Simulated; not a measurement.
Effect of tensor shear ε_xy = +1.71 % on KI

Consider KI in the rock salt structure (space group Fm-3m, No. 225; a = 7.182 Å). Axes: x, y, z lie along the cube axes.

One thing is altered: a pure shear with ε_xy = ε_yx = 0.0171; the atoms relax in the strained cell.

Method: Kohn–Sham DFT with the PBE functional, run with PAW and 420 eV plane waves, spin-orbit coupling left out. Settings: 8×8×8 k-points, 0.05 eV Fermi–Dirac smearing.

- Space group: Immm (No. 71) (base Fm-3m (No. 225))
- Shortest interatomic distance: 3.591 Å (base 3.591 Å)
- Energy relative to the base (free energy F): +0.6 meV/atom
- Pressure (mean of the normal stresses, compression positive): 0.00 GPa (base 0.00 GPa)
- Band gap: 3.81 eV (base 3.86 eV)
- Gap character: direct at Γ (base direct at Γ)
- Electron mass: 0.34 mₑ (at Γ) (base 0.34 mₑ (at Γ))
- Valence-band top at Γ (three highest levels, from the VBM): 0.00, -0.04, -0.08 eV (base 0.00, 0.00, 0.00 eV)
- Valley order (the lowest conduction-band minima on the path, energy above the VBM, named in the base's zone): Γ 3.81 eV; X along [001] 4.96 eV; X along [100] 4.97 eV (base Γ 3.86 eV; X along ⟨100⟩ 5.02 eV)
- Stress (xx, yy, zz, yz, xz, xy; compression positive): (0.00, 0.00, -0.01, 0.00, 0.00, -0.13) GPa

Cost of the whole job for the changed cell (relaxation, final SCF and bands): around 30 core-seconds (rough).

Spin-orbit coupling, missing from the scalar runs, can matter with I. Effective masses come from finite differences of ±0.01 Å⁻¹. Whether these cells are dynamically stable was not tested. Labels are those of the standard path for the cell's own space group.
